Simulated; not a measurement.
## What pressure 5 GPa does to InHO2

Base system: InHO2 (space group Pmn2_1, No. 31; a = 3.292 Å, b = 4.563 Å, c = 5.294 Å).

Perturbation: cell and atoms relaxed at a pressure of 5 GPa.

Calculations: PBEsol, spin-orbit coupling left out. Settings: 10×7×6 k-points, 0.05 eV Fermi–Dirac smearing.

```tsv
quantity	base	changed	shift
density	6.17 g/cm³	6.39 g/cm³	+0.214 g/cm³
shortest interatomic distance	1.067 Å	1.089 Å	+0.022 Å
enthalpy H = E + PV relative to the base's energy	–	+0.30 eV/atom	–
band gap	1.99 eV	2.18 eV	+0.19 eV
gap character	direct at Γ	direct at Γ	–
mean gap deformation potential ΔEg/Δln V	–	-5.7 eV	–
width of the top valence band	0.41 eV	0.47 eV	+0.067 eV
electron mass	0.23 mₑ (at Γ)	0.24 mₑ (at Γ)	–
valence-band top at Γ (three highest levels, from the VBM)	0.00, -0.01, -0.03 eV	0.00, -0.05, -0.05 eV	–
```

Final structure:

```
CELL_PARAMETERS angstrom
      3.25779     0.00000     0.00000
      0.00000     4.50314     0.00000
      0.00000     0.00000     5.23954
ATOMIC_POSITIONS crystal
  In 0.00000 0.73662 0.99888
  In 0.50000 0.26338 0.49888
  H  0.00000 0.78066 0.48597
  H  0.50000 0.21934 0.98597
  O  0.00000 0.52820 0.63297
  O  0.50000 0.47180 0.13297
  O  0.00000 0.97667 0.36418
  O  0.50000 0.02333 0.86418
```

Load acts through the strain it causes; cell and atoms are relaxed under it. Masses are band curvatures over ±0.01 Å⁻¹ around the edge. No phonon test of stability was made. Competing high-pressure phases were not computed.
